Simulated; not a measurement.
The (111) surface of fcc Rh in its 1x1 cell, outermost plane spacing 2.21 Å in the ideal cut

All values below come from PBE (plane waves to 420 eV, PAW).

Model: 5-atom slab, 8.8 Å thick at the start (thin: gaps and levels are the slab's own), 16x16x1 mesh, Fermi-Dirac 0.1 eV, dipole correction, all atoms relaxed; symmetry of the start imposed; no spin, no spin-orbit, no U.

```yaml
surface energy (mean of both faces): 2.06 J/m^2
surface_energy_before_relaxation: 2.07 J/m²
work_function_of_the_top_face: 5.16 eV
energy_released_by_relaxation: 0.012 eV
cost: around 60 core-seconds (rough)
```
